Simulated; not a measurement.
A computed series for CaO: carrier doping

Start from CaO in the rock salt structure (space group Fm-3m, No. 225).

```
CELL_PARAMETERS angstrom
      0.00000     2.41539     2.41539
      2.41539     0.00000     2.41539
      2.41539     2.41539     0.00000
ATOMIC_POSITIONS crystal
  Ca 0.00000 0.00000 0.00000
  O  0.50000 0.50000 0.50000
```

Carriers are added at fixed cell with a uniform background; the Fermi–Dirac width is that of 300 K.

Level of theory: plane-wave PAW DFT at the PBE level (unnamed code 420 eV), no spin polarisation, no spin-orbit coupling.

Notes on the quantities. Fermi level from band edge: Fermi level relative to the doped band's edge (positive inside the band; to 0.05 eV).

```csv
variant,Fermi level from band edge,gap between the host's bands
undoped,–,3.66 eV
electrons 5.0×10^20 cm⁻³,+0.15 eV,3.66 eV
electrons 1.5×10^21 cm⁻³,+0.35 eV,3.66 eV
electrons 3.0×10^21 cm⁻³,+0.55 eV,3.66 eV
electrons 1.0×10^22 cm⁻³,+1.10 eV,3.67 eV
holes 5.0×10^20 cm⁻³,+0.05 eV,3.69 eV
holes 1.5×10^21 cm⁻³,+0.10 eV,3.75 eV
holes 3.0×10^21 cm⁻³,[?],[?]
holes 1.0×10^22 cm⁻³,+0.30 eV,4.26 eV
```

Complete the table.


- holes 3.0×10^21 cm⁻³, Fermi level from band edge: +0.20 eV
- holes 3.0×10^21 cm⁻³, gap between the host's bands: 3.84 eV

Carriers are added with a uniform compensating background; total energy and stress of such cells depend on the potential's zero and are not compared; many-body gap narrowing is missing at this level. Holes in the flat O 2p bands can order magnetically or localise as polarons; the hole rows describe the non-magnetic state with delocalised holes, and neither alternative was tried. No phonon test of stability was made.
